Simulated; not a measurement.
Start from CsPbCl$_{3}$ in the cubic perovskite structure (space group Pm-3m, No. 221; a = 5.619 Å).

One thing is altered: hydrostatic tension (pressure −1 GPa).

Levels (PAW): PBEsol (420 eV, no spin-orbit coupling); r2SCAN (500 eV, no spin-orbit coupling); HSE06 (420 eV, without spin-orbit coupling).

At the geometry relaxed with PBEsol, these levels gave the following band gaps, in shuffled order: (a) 2.02 eV, (b) 2.52 eV, (c) 2.85 eV.

**Question.** Match each gap to its level.

**Answer.** (a) PBEsol; (b) r2SCAN; (c) HSE06.

Single points use the geometry relaxed with PBEsol. HSE06 was sampled on its mesh, a few special points and the semilocal edge points, so its gap is an upper bound. With Pb present, leaving out spin-orbit coupling can change the band edges. Load acts through the strain it causes; cell and atoms are relaxed under it. No phonon test of stability was made. Many cubic perovskites are stable only at high temperature; tilts and polar distortions were not tested. This is not the structure that CsPbCl3 has at room temperature and ambient pressure.
